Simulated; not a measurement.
Take AgCl in the rock salt structure (space group Fm-3m, No. 225) as the base.

```
AgCl
1.0
    0.00000     2.80575     2.80575
    2.80575     0.00000     2.80575
    2.80575     2.80575     0.00000
Ag Cl
1 1
Direct
  0.00000   0.00000   0.00000
  0.50000   0.50000   0.50000
```

Cartesian axes are those of the cell as printed.

The values are results of PBE (PAW, no SOC), not measurements.

For the base:

```
Quantity                Value
-------------------  --------
Smallest direct gap   2.88 eV
Pressure             0.0 kbar
Volume per atom      22.09 Å³
```

Now apply this change: biaxial strain −0.50 %, plane normal [001], relaxed out of plane (Cartesian); in-plane vectors clamped, the third vector and the atoms free.

### Question
What happens to the smallest direct gap?

### Answer
The smallest direct gap goes up by 0.013 eV to 2.90 eV.

### Question
What happens to the pressure?

### Answer
The pressure (mean of the normal stresses, compression positive) goes from zero to 1.4 kbar.

### Question
What happens to the volume per atom?

### Answer
The volume per atom decreases by 0.065 Å³ (22.09 Å³ → 22.02 Å³).

Gaps are read on the SCF mesh and a high-symmetry path. No phonon test of stability was made.
